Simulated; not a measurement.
**Be: energy against strain**

Be (hcp, P6_3/mmc, 7.907 Å³/atom at rest, c along z) under a strain ε along a direction in the basal plane (axis x), the other axes held. PBE in a plane-wave DFT program (PAW, default set), 420 eV, 29×29×16 Γ-centred mesh, Fermi-Dirac smearing 0.10 eV; ions are relaxed within the symmetry of each cell.

Here s stands for strain and y for E less E0.

| strain (%) | E less E0 (meV/atom) |
|---|---|
| -3.00 | ? |
| -1.50 | 1.81 |
| -1.00 | 0.77 |
| -0.50 | 0.18 |
| 0.00 | 0.00 |
| 0.50 | 0.22 |
| 1.00 | 0.80 |
| 1.50 | 1.74 |

Taking a parabola for y over the 7 complete rows: Least squares gives y = 0.000 - 0.0079·s + 0.7881·s². Residuals (row less fit): 0.025, -0.026, -0.021, 0.000, 0.027, 0.020, -0.021; standard error 0.029 (degrees of freedom: 4). Twice the quadratic coefficient over the volume, 2 × 0.7881 meV × 10⁴ × 0.1602 / 7.907 Å³, is the elastic constant C11 = 319 ± 5 GPa.

### Question
What does the fit predict for y at s = -3.00, and how far is the calculated value from it?

### Answer
y = 0.000 - 0.0079 × (-3.0) + 0.7881 × (-3.0)² = 7.117 meV/atom. The calculation gives 7.74 meV/atom, 0.623 meV/atom above the prediction (8.0 % of the range of y in the table). The row lies outside the fitted rows, so this is an extrapolation. From the scatter of the fitted rows alone, a prediction at this place has a standard error of 0.110 meV/atom, so the miss is 5.7 times that.

One order more, fitted to all 13 runs of the series, follows each within 0.01, so the miss is the next term of a smooth law. In a metal these values are sensitive to mesh and smearing; energies are taken to zero smearing, stresses follow the free energy. Rows are the converged runs of the series near zero and its far end; series whose fitted rows scatter by over a few per cent of the range, as at a crossing or softening among them, aren't shown in this form. Most that stay on the fit to the last digits aren't either.
